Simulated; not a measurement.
Consider MnO in the rock salt structure (space group Fm-3m, No. 225; a = 4.4721 Å; ferromagnetic).

All numbers come from PBEsol+U (U_eff on d states: Mn 3.90 eV), PAW, 420 eV (no SOC).

For the base:

The shortest interatomic distance is 2.236 Å and the space group comes out as Fm-3m (No. 225).

It is then changed as follows: spin polarisation is switched off and the cell is relaxed again.

Estimate the effect on the energy relative to the base, shortest interatomic distance and space group.

The energy increases by 1.81 eV/atom (to 0.01 eV only: unlike meshes or grids); the shortest interatomic distance decreases by 0.190 Å (2.236 Å → 2.046 Å); the space group (of the atoms, moments ignored) stays Fm-3m (No. 225).

Magnetic state unchecked against other starts. Relaxations keep the symmetry of their start, so a distortion to a lower symmetry or another phase is not found.
